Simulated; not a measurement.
Structures of equal composition on the (0001) surface of 4H silicon carbide (Si plane on top): (√3x√3)R30° Pb adatom at H3; (√3x√3)R30° Pb adatom at T4. The slabs share one bottom face, and each structure is named by its start. These are constructed structures in small cells; real faces may alloy, dewet or reconstruct in larger ones, and not all known structures of the face are among them. Slabs of about 10 Å with all that they carry, Fermi-Dirac smearing of 0.025 eV. Bottom of the slabs: H caps. Relaxed from the named starts with such symmetry as they have, on meshes of like density; energies extrapolated to zero smearing; no spin-orbit coupling, no U. Spin-polarised runs, if any, are marked in brackets, and their order is one that fits the cell; the others ran without spin. Where a second, spin-polarised start was run, the lower counts.

Host crystal: 4H silicon carbide, with a band gap (PBE, scalar-relativistic without spin-orbit coupling).

Calculation: PBE (plane waves to 420 eV, PAW).

Problem. Order them by energy per 1x1 cell (lowest first) at the level PBE.

Solution. (√3x√3)R30° Pb adatom at T4 (0.000 eV [spin, 1.0 μB a cell], a narrow gap of 0.08 eV by band count), (√3x√3)R30° Pb adatom at H3 (0.095 eV [spin, 1.0 μB a cell], a narrow gap of 0.08 eV by band count)
